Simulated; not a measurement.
Starting structure for a constructed model of the (0001) surface of hcp Ti, a layer of Ru in place of the second plane (bottom of the slab: a bare face, its two planes held).

```xyz
6
Lattice="2.9386 0.0000 0.0000 -1.4693 2.5449 0.0000 0.0000 0.0000 27.5000" Properties=species:S:1:pos:R:3 pbc="T T T"
Ti     1.4693     0.8483     8.0196
Ti     0.0000     1.6966    10.3454
Ti     1.4693     0.8483    12.6711
Ti     0.0000     1.6966    14.9969
Ru     1.4693     0.8483    17.2386
Ti     0.0000     1.6966    19.4804
```

Calculation: PBE (plane waves to 420 eV, PAW).

Model: 6-atom slab, 11.5 Å thick at the start, 15x15x1 mesh, Fermi-Dirac 0.1 eV, dipole correction, 2 atoms held, the rest relaxed; symmetry of the start imposed; no spin, no spin-orbit, no U. Held atoms (counted from 1): 1, 2.

Task: Which atoms move most when this structure relaxes, how far, and what energy is gained?

Result: the energy falls by 0.38 eV. In PBE it lies 0.08 eV a 1x1 cell over the lowest computed structure of the same composition (a layer of Ru in place of the third plane). Moves over a fifth of the largest (Å, atoms counted from 1):

| atom | Δx | Δy | Δz |
|---|---|---|---|
| Ti6 | 0.00 | 0.00 | -0.48 |
| Ru5 | 0.00 | 0.00 | -0.13 |

Path of the relaxation:

| step | E − E_final (eV) | largest force component (eV/Å) |
|---|---|---|
| 1 | 0.383 | 1.358 |
| 2 | 0.079 | 0.717 |
| 3 | 0.007 | 0.144 |
| 4 | 0.000 | 0.049 |
| 5 | 0.000 | 0.019 |
